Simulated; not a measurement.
Subject: the reaction energy. Reaction: 2 B6P (R-3m) → 2 BP (zinc blende) + 10 B (R-3m). Negative: the products are lower in energy.

BP (zinc blende, F-43m), 2 atoms in the cell, k-point mesh 14×14×14 on the run's own vectors.
```
BP
1.0
    0.00000     2.27409     2.27409
    2.27409     0.00000     2.27409
    2.27409     2.27409     0.00000
B P
1 1
Direct
  0.00000   0.00000   0.00000
  0.75000   0.75000   0.75000
```

B (R-3m), 12 atoms in the cell, k-point mesh 8×8×8 on the run's own vectors. Conventional cell: a = b = 4.899 Å, c = 12.546 Å, α = β = 90.00°, γ = 120.00°.

B6P (R-3m), 14 atoms in the cell; this is a cell whose start was taken from, or built on, an entry of a structure database, and that this text hasn't matched to a measured one, k-point mesh 8×8×8 on the run's own vectors.
```yaml
crystal:
  lattice:
    - [2.99695, 1.73029, 3.95044]
    - [-2.99695, 1.73029, 3.95044]
    - [0.00000, -3.46059, 3.95044]
  atoms:
    - { symbol: B, position: [0.28223, 0.81624, 0.81624] }
    - { symbol: B, position: [0.71777, 0.18376, 0.18376] }
    - { symbol: B, position: [0.81624, 0.81624, 0.28223] }
    - { symbol: B, position: [0.18376, 0.18376, 0.71777] }
    - { symbol: B, position: [0.81624, 0.28223, 0.81624] }
    - { symbol: B, position: [0.18376, 0.71777, 0.18376] }
    - { symbol: B, position: [0.67360, 0.98711, 0.98711] }
    - { symbol: B, position: [0.32640, 0.01289, 0.01289] }
    - { symbol: B, position: [0.98711, 0.98711, 0.67360] }
    - { symbol: B, position: [0.01289, 0.01289, 0.32640] }
    - { symbol: B, position: [0.98711, 0.67360, 0.98711] }
    - { symbol: B, position: [0.01289, 0.32640, 0.01289] }
    - { symbol: P, position: [0.59502, 0.59502, 0.59502] }
    - { symbol: P, position: [0.40498, 0.40498, 0.40498] }
```

All numbers come from an electronic-structure code, plane waves with PAW, the program's default PAW set, cutoff 420 eV. The structures are at rest with PBE; other levels are single points on them. HSE06 runs on coarser k-point meshes, mended by the PBE difference between the two meshes. Neutral cells; Fermi-Dirac smearing of at most 0.05 eV in the solids, energies taken to zero width. The lattices are those relaxed with PBE, so at other levels the solids can be strained, which adds to the spread. A dispersion term (D3(BJ), or D4 for r2SCAN) was computed beside these levels and is taken off wherever the name lacks it. Static lattices, no vibrational contributions. Cells are local rest points, mostly with their start's symmetry.

Problem. What value does HSE06 give?

Solution. 2.60 eV, for 2 B6P (R-3m) → 2 BP (zinc blende) + 10 B (R-3m).

Problem. What do the other levels give, and how wide is the spread?

Solution. 
```
Functional  value (eV)  less HSE06
----------  ----------  ----------
PBE               2.43       -0.17
```

The levels shown span 0.17 eV, from PBE (2.43) to HSE06 (2.60).
